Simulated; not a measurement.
Some atoms of an NVE trajectory of InSb (zinc blende), cell In32Sb32, with the crystal as the starting point [in the run: it stayed crystalline; mean temperature 395 K (target 400 K); density 5.23 g/cm³, volume +10 % from the start crystal's]; time step 4.0 fs, velocity Verlet. All values below come from PBE (plane waves, PAW). On the run's last frame a denser k-mesh moved the forces by 0.048 eV/Å rms, the static pressure by -0.60 GPa and the free energy by -61 meV/atom, which is about how far such values are converged.

```
atom  mass (u)                   x y z (Å)                       v (Å/fs)                F (eV/Å)
----  --------  --------------------------  -----------------------------  ----------------------
In2    114.818    -0.05266 3.28744 3.46426  -0.000309 -0.000781 -0.000375  -0.1279 0.3792 -0.1575
In50   114.818     6.67726 9.94350 3.26689  -0.003913 -0.002998 -0.000272  0.1204 -0.3929 -0.1946
Sb55   121.760    11.54735 8.31012 1.59786   0.000967 -0.001404 -0.003453   1.1556 -0.3280 0.1320
Sb64   121.760  11.74307 11.49240 11.80976    0.000363 0.000332 -0.000491   0.1781 0.7270 -0.3439
```

Question: Give their positions one step later.

Answer: x' = x + vΔt + FΔt²/(2m), with 1 eV/(Å·u) = 0.0096485 Å/fs².
```tsv
atom	x' y' z' (Å)
In2	-0.05398 3.28458 3.46265
In50	6.66169 9.93124 3.26568
Sb55	11.55195 8.30429 1.58413
Sb64	11.74463 11.49419 11.80757
```
